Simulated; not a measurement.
# (ZnO)6/(TiN)6 rock salt (001) superlattice on ZnO (ZnO held in this type, which need not be the stable form)

A (001) superlattice of 6 layers of ZnO and 6 of TiN (both in the rock salt type), in-plane lattice that of ZnO; the cell holds Zn6O6Ti6N6 (ZnO held in this type, which need not be the stable form). TiN is a metal, and barriers are from its Fermi level to the edges of the other layer.

The numbers are results of PBE (plane waves to 420 eV, PAW), not measurements. No spin–orbit coupling; the runs are not spin-polarised. Its k-point mesh 12×12×2, Fermi–Dirac width 0.05 eV.

- period = 25.74 Å
- in-plane lattice vector = 3.062 Å
- strain of bulk TiN held on this lattice, in plane and along the normal = +1.95 %, then -0.80 %
- PBE gap of bulk rock salt ZnO = 0.75 eV
- hole barrier (PBE) = 1.99 eV

The hole barrier is larger than the gap, so the Fermi level of TiN lies above the conduction band edge of ZnO. There is no electron barrier in this run, and electrons can spill into the ZnO layer and shift the line-up. PBE makes the gap of ZnO too small, so this need not hold for a real contact.

```yaml
crystal:
  lattice:
    - [3.06177, 0.00000, 0.00000]
    - [0.00000, 3.06177, 0.00000]
    - [0.00000, 0.00000, 25.73870]
  atoms:
    - { symbol: Zn, position: [0.00000, 0.00000, 0.00100] }
    - { symbol: O, position: [0.50000, 0.50000, 0.99946] }
    - { symbol: Zn, position: [0.50000, 0.50000, 0.08517] }
    - { symbol: O, position: [0.00000, 0.00000, 0.08401] }
    - { symbol: Zn, position: [0.00000, 0.00000, 0.16951] }
    - { symbol: O, position: [0.50000, 0.50000, 0.16907] }
    - { symbol: Zn, position: [0.50000, 0.50000, 0.25381] }
    - { symbol: O, position: [0.00000, 0.00000, 0.25425] }
    - { symbol: Zn, position: [0.00000, 0.00000, 0.33815] }
    - { symbol: O, position: [0.50000, 0.50000, 0.33930] }
    - { symbol: Zn, position: [0.50000, 0.50000, 0.42231] }
    - { symbol: O, position: [0.00000, 0.00000, 0.42386] }
    - { symbol: Ti, position: [0.00000, 0.00000, 0.50973] }
    - { symbol: N, position: [0.50000, 0.50000, 0.50642] }
    - { symbol: Ti, position: [0.50000, 0.50000, 0.58946] }
    - { symbol: N, position: [0.00000, 0.00000, 0.58859] }
    - { symbol: Ti, position: [0.00000, 0.00000, 0.66983] }
    - { symbol: N, position: [0.50000, 0.50000, 0.67137] }
    - { symbol: Ti, position: [0.50000, 0.50000, 0.75348] }
    - { symbol: N, position: [0.00000, 0.00000, 0.75194] }
    - { symbol: Ti, position: [0.00000, 0.00000, 0.83385] }
    - { symbol: N, position: [0.50000, 0.50000, 0.83473] }
    - { symbol: Ti, position: [0.50000, 0.50000, 0.91359] }
    - { symbol: N, position: [0.00000, 0.00000, 0.91690] }
```
